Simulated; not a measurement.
Band offset of InP/AlAs (10-10) on InP by the potential line-up, from a (10-10) superlattice of 4 layers of InP and 4 of AlAs (both in the wurtzite type), in-plane lattice that of InP; the cell holds In8P8Al8As8 (InP and AlAs held in this type, which need not be the stable form). Offsets are the edge of AlAs less that of InP.

Methods: PBE (plane waves to 420 eV, PAW); HSE06 (plane waves to 420 eV, PAW). Geometries and values that name no level are of the first. Spin–orbit coupling is left out; PBE gaps are too small against experiment. Its k-point mesh 6×4×1, Fermi–Dirac width 0.01 eV. HSE06 ran on meshes of its own (5×3×3); its edges and gaps are taken over the mesh and over extra points off it, mostly where PBE has its edges.

| quantity (eV) | InP | AlAs |
|---|---|---|
| valence edge over the bulk's mean potential (HSE06) | 2.852 | 0.648 |
| conduction edge over the same (HSE06) | 4.104 | 2.453 |

In the superlattice the mean electrostatic potential energy in AlAs lies +2.283 eV against that in InP (PBE).

Question: Work out the offsets.

Answer: Valence: 0.648 − (2.852) + (+2.283) = +0.08 eV. Conduction: 2.453 − (4.104) + (+2.283) = +0.63 eV.
